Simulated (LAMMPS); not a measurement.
Molecular dynamics of a melt made from Mo (bcc), 1024 atoms, at 3760 K and 5 GPa, brought to that temperature within a few picoseconds.

Level of theory: classical MD, pair style meam, file library.meam (library.meam-Mo), run in LAMMPS.

```
Item                                                                               Result
--------------------------------------------------------------  -------------------------
state found                                                                        liquid
density                                                               8.368 ± 0.003 g/cm³
volume per atom                                                    19.041 ± 0.008 Å³/atom
enthalpy per atom                                                  -5.113 ± 0.001 eV/atom
first peak of g(r)                                                     2.61 Å, height 2.3
coordination number                                               8.3 (counted to 3.38 Å)
self-diffusion coefficient of Mo (not corrected for cell size)  (5.9 ± 0.1) × 10^-5 cm²/s
shear viscosity (Green-Kubo)                                              3.8 ± 0.5 mPa s
mean frequency of the vibrational (phonon) density of states                      5.6 THz
cost                                                               roughly 8 core-minutes
```

Potential: file library.meam of the LAMMPS distribution; its header cites Baskes, Phys Rev B, 46, 2727-2742 (1992).

Caution: enthalpy drifts during the constant-pressure average: a transition or slow ageing; fluctuation values are void. Caution: the potential MEAM library.meam-Mo is a first-neighbour MEAM set with a 4 Å cutoff, used here without a parameter file and away from the static properties it was fitted to. Caution: a run this short can hold a crystal over, or a liquid under, the potential's own melting point, which these runs don't give.

States go by the mean squared displacement: a species diffuses where it passes 1.5 Å², still rises and gives D over 1e-6 cm²/s; a crystal has left its structure where atoms lie 0.35 Å off their sites on average or a cubic box changes its shape by 3 %, or the axial ratios of another lie 8 % off the starting cell's, which the potential's own relaxation can also do.

Errors of D are the spread over four groups of atoms in one short run; a floor of about 5 %, a picked value, is safer.

The ± values are statistical; the model's systematic error is not in them.

| t (ps) | MSD (Å²) |
|---|---|
| 0.1000 | 0.412 |
| 0.2000 | 0.787 |
| 0.3000 | 1.14 |
| 0.4000 | 1.47 |
| 0.5000 | 1.81 |
| 0.6000 | 2.13 |
| 0.7000 | 2.46 |
| 0.8000 | 2.80 |
| 0.9000 | 3.13 |
| 1.100 | 3.81 |
| 1.300 | 4.46 |
| 1.500 | 5.10 |
| 1.700 | 5.78 |
| 2.000 | 6.79 |
| 2.300 | 7.78 |
| 2.700 | 9.11 |
| 3.200 | 10.8 |
| 3.700 | 12.5 |
| 4.300 | 14.5 |
| 5.000 | 16.9 |
| 5.800 | 19.7 |
| 6.800 | 23.0 |
| 7.900 | 26.7 |
| 9.200 | 31.1 |
| 10.70 | 36.2 |
| 12.50 | 42.4 |
| 14.50 | 49.5 |
| 16.90 | 57.8 |
| 19.60 | 67.4 |
| 22.80 | 78.8 |
| 26.60 | 92.0 |
| 30.90 | 107 |
| 36.00 | 125 |
